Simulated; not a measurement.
Step 1 of the relaxation of Ir on the Mo site in bcc Mo, charge 0: positions (Å) and forces (eV/Å). Calculation: PBE, PAW (plane waves to 420 eV). 4×4×4 shifted k-points, no spin polarisation. The relaxation began from host sites. No random moves were made, so the site's symmetry is held.

```
54
Lattice="9.4825 0.0000 0.0000 0.0000 9.4825 0.0000 0.0000 0.0000 9.4825" Properties=species:S:1:pos:R:3:forces:R:3 pbc="T T T"
Ir     0.0000     0.0000     0.0000    0.0000    0.0000    0.0000
Mo     1.5804     1.5804     1.5804    0.2949    0.2949    0.2949
Mo     0.0000     0.0000     3.1608    0.0000    0.0000   -0.3109
Mo     1.5804     1.5804     4.7412    0.0286    0.0286    0.0000
Mo     0.0000     0.0000     6.3216    0.0000    0.0000    0.3109
Mo     1.5804     1.5804     7.9020    0.2949    0.2949   -0.2949
Mo     0.0000     3.1608     0.0000    0.0000   -0.3109    0.0000
Mo     1.5804     4.7412     1.5804    0.0286    0.0000    0.0286
Mo     0.0000     3.1608     3.1608    0.0000   -0.0965   -0.0965
Mo     1.5804     4.7412     4.7412   -0.0127    0.0000    0.0000
Mo     0.0000     3.1608     6.3216    0.0000   -0.0965    0.0965
Mo     1.5804     4.7412     7.9020    0.0286    0.0000   -0.0286
Mo     0.0000     6.3216     0.0000    0.0000    0.3109    0.0000
Mo     1.5804     7.9020     1.5804    0.2949   -0.2949    0.2949
Mo     0.0000     6.3216     3.1608    0.0000    0.0965   -0.0965
Mo     1.5804     7.9020     4.7412    0.0286   -0.0286    0.0000
Mo     0.0000     6.3216     6.3216    0.0000    0.0965    0.0965
Mo     1.5804     7.9020     7.9020    0.2949   -0.2949   -0.2949
Mo     3.1608     0.0000     0.0000   -0.3109    0.0000    0.0000
Mo     4.7412     1.5804     1.5804    0.0000    0.0286    0.0286
Mo     3.1608     0.0000     3.1608   -0.0965    0.0000   -0.0965
Mo     4.7412     1.5804     4.7412    0.0000   -0.0127    0.0000
Mo     3.1608     0.0000     6.3216   -0.0965    0.0000    0.0965
Mo     4.7412     1.5804     7.9020    0.0000    0.0286   -0.0286
Mo     3.1608     3.1608     0.0000   -0.0965   -0.0965    0.0000
Mo     4.7412     4.7412     1.5804    0.0000    0.0000   -0.0127
Mo     3.1608     3.1608     3.1608    0.0274    0.0274    0.0274
Mo     4.7412     4.7412     4.7412    0.0000    0.0000    0.0000
Mo     3.1608     3.1608     6.3216    0.0274    0.0274   -0.0274
Mo     4.7412     4.7412     7.9020    0.0000    0.0000    0.0127
Mo     3.1608     6.3216     0.0000   -0.0965    0.0965    0.0000
Mo     4.7412     7.9020     1.5804    0.0000   -0.0286    0.0286
Mo     3.1608     6.3216     3.1608    0.0274   -0.0274    0.0274
Mo     4.7412     7.9020     4.7412    0.0000    0.0127    0.0000
Mo     3.1608     6.3216     6.3216    0.0274   -0.0274   -0.0274
Mo     4.7412     7.9020     7.9020    0.0000   -0.0286   -0.0286
Mo     6.3216     0.0000     0.0000    0.3109    0.0000    0.0000
Mo     7.9020     1.5804     1.5804   -0.2949    0.2949    0.2949
Mo     6.3216     0.0000     3.1608    0.0965    0.0000   -0.0965
Mo     7.9020     1.5804     4.7412   -0.0286    0.0286    0.0000
Mo     6.3216     0.0000     6.3216    0.0965    0.0000    0.0965
Mo     7.9020     1.5804     7.9020   -0.2949    0.2949   -0.2949
Mo     6.3216     3.1608     0.0000    0.0965   -0.0965    0.0000
Mo     7.9020     4.7412     1.5804   -0.0286    0.0000    0.0286
Mo     6.3216     3.1608     3.1608   -0.0274    0.0274    0.0274
Mo     7.9020     4.7412     4.7412    0.0127    0.0000    0.0000
Mo     6.3216     3.1608     6.3216   -0.0274    0.0274   -0.0274
Mo     7.9020     4.7412     7.9020   -0.0286    0.0000   -0.0286
Mo     6.3216     6.3216     0.0000    0.0965    0.0965    0.0000
Mo     7.9020     7.9020     1.5804   -0.2949   -0.2949    0.2949
Mo     6.3216     6.3216     3.1608   -0.0274   -0.0274    0.0274
Mo     7.9020     7.9020     4.7412   -0.0286   -0.0286    0.0000
Mo     6.3216     6.3216     6.3216   -0.0274   -0.0274   -0.0274
Mo     7.9020     7.9020     7.9020   -0.2949   -0.2949   -0.2949
```

The cell's energy here lies 0.095 eV above the relaxed end, reached after 5 steps.
